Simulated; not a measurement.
Start of a relaxation of Re-slab on MoS2 (a run towards one local minimum of the spacing) (MoS2 trigonal-prismatic (1H); layers strained to one cell):

```xyz
25
Lattice="5.4629 0.0000 0.0000 -2.7314 4.7310 0.0000 0.0000 0.0000 30.6950" Properties=species:S:1:pos:R:3 pbc="T T T"
S     -0.9105     4.7310     9.0000
S      1.8209     3.1540     9.0000
S     -0.9105     1.5770     9.0000
Mo     0.9105     1.5770    10.5600
Mo     0.9105     4.7310    10.5600
Mo    -1.8210     3.1540    10.5600
S     -0.9105     4.7310    12.1200
S      1.8209     3.1540    12.1200
S     -0.9105     1.5770    12.1200
Re     0.0000     3.1540    15.0200
Re     1.3657     0.7885    15.0200
Re     2.7314     3.1540    15.0200
Re     4.0971     0.7885    15.0200
Re     1.3657     2.3655    17.2450
Re     2.7314     0.0000    17.2450
Re     4.0971     2.3655    17.2450
Re     5.4629     0.0000    17.2450
Re     0.0000     3.1540    19.4700
Re     1.3657     0.7885    19.4700
Re     2.7314     3.1540    19.4700
Re     4.0971     0.7885    19.4700
Re     1.3657     2.3655    21.6950
Re     2.7314     0.0000    21.6950
Re     4.0971     2.3655    21.6950
Re     5.4629     0.0000    21.6950
```

The numbers are results of PBE+D3(BJ) (plane waves to 420 eV, PAW), not measurements. Scalar-relativistic, without spin–orbit coupling; the runs are not spin-polarised. Its k-point mesh 9×9×1, Fermi–Dirac width 0.05 eV. A dipole correction is on.

Held fixed: the whole cell; x and y of atoms 18, 19, 20, 21, 22, 23, 24, 25 are held; free forces relaxed under 0.012 eV/Å.

Q: What does it relax into, and how much energy is released?

A: The energy falls by 1.581 eV, and the end has space group P3, which the start had and the run cannot lower; the largest move of an atom within the cell is 0.389 Å (S8).

```xyz
25
Lattice="5.4629 0.0000 0.0000 -2.7314 4.7310 0.0000 0.0000 0.0000 30.6950" Properties=species:S:1:pos:R:3 pbc="T T T"
S     -0.9131     4.7371     9.3486
S      1.8276     3.1532     9.3486
S     -0.9145     1.5716     9.3486
Mo     0.9063     1.5811    10.9107
Mo     0.9090     4.7254    10.9107
Mo    -1.8154     3.1555    10.9107
S     -0.9289     4.7600    12.5078
S      1.8553     3.1554    12.5078
S     -0.9264     1.5466    12.5078
Re     0.0000     3.1540    14.9262
Re     1.4093     0.7150    14.8530
Re     2.6460     3.1530    14.8530
Re     4.1390     0.8630    14.8530
Re     1.3724     2.3611    16.9900
Re     2.7318     0.0080    16.9900
Re     4.0900     2.3619    16.9900
Re     5.4629     0.0000    16.9751
Re     0.0000     3.1540    19.3177
Re     1.3657     0.7885    19.3242
Re     2.7314     3.1540    19.3242
Re     4.0971     0.7885    19.3242
Re     1.3657     2.3655    21.4344
Re     2.7314     0.0000    21.4344
Re     4.0971     2.3655    21.4344
Re     5.4629     0.0000    21.4348
```
